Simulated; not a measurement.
## P under a change: P → Pt

Take P in the black-P type structure (space group Cmce, No. 64; a = 3.322 Å, b = 10.195 Å, c = 4.163 Å; layered, stacked along the Cartesian y axis) as the base.

One thing is altered: full substitution P → Pt; the structure is relaxed again.

Calculations: PBE-D3(BJ), without spin-orbit coupling. k-mesh 20×20×20 (Γ-centred); smearing 0.05 eV (Fermi–Dirac), for the changed cell.

```json
[
 {"quantity": "volume per atom", "base": "17.63 Å³", "changed": "15.80 Å³", "shift": "-1.822 Å³"},
 {"quantity": "density", "base": "2.92 g/cm³", "changed": "20.50 g/cm³", "shift": "+17.58 g/cm³"},
 {"quantity": "space group", "base": "Cmce (No. 64)", "changed": "Fmmm (No. 69)", "shift": "–"},
 {"quantity": "shortest interatomic distance", "base": "222.7 pm", "changed": "259.1 pm", "shift": "+36.4 pm"},
 {"quantity": "band gap", "base": "zero", "changed": "zero", "shift": "–"}
]
```

Final structure:

```xyz
2
Lattice="0.0000 2.3561 4.9666 1.3506 0.0000 4.9666 1.3506 2.3561 0.0000" Properties=species:S:1:pos:R:3 pbc="T T T"
Pt     1.3506     2.3561     8.6376
Pt     1.3506     2.3561     1.2955
```

No phonon test of stability was made. As relaxed here, Pt is a hypothetical phase, not in the database extracts checked. All final runs are without spin polarisation. The zero or small gap of P can change with the level of theory.
